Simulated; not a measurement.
Consider BaTe in the rock salt structure (space group Fm-3m, No. 225; a = 7.064 Å). Axes: x, y, z lie along the cube axes.

All numbers come from an electronic-structure code, PBE, PAW, cutoff 420 eV, without spin-orbit coupling.

For the base:

- Band gap: 1.66 eV
- Valence-band top at Γ: 0.00, 0.00, 0.00 eV
- Smallest direct gap: 2.01 eV

Modification: the cell is compressed by 1.00 % along z with no lateral relaxation; the atoms relax in the strained cell.

Predict the new stress, band gap, energy relative to the base, valence-band top at Γ and smallest direct gap.

The stress (xx, yy, zz, yz, xz, xy; compression positive) is (0.10, 0.10, 0.71, 0.00, 0.00, 0.00) GPa; the band gap shrinks by 0.035 eV to 1.62 eV; the energy rises by 1.0 meV/atom; the valence-band top at Γ (three highest levels, from the VBM) goes from 0.00, 0.00, 0.00 eV to 0.00, -0.02, -0.02 eV; the smallest direct gap drops by 0.04 eV, from 2.01 eV to 1.97 eV.

With Te present, leaving out spin-orbit coupling can change the band edges. No phonon test of stability was made.
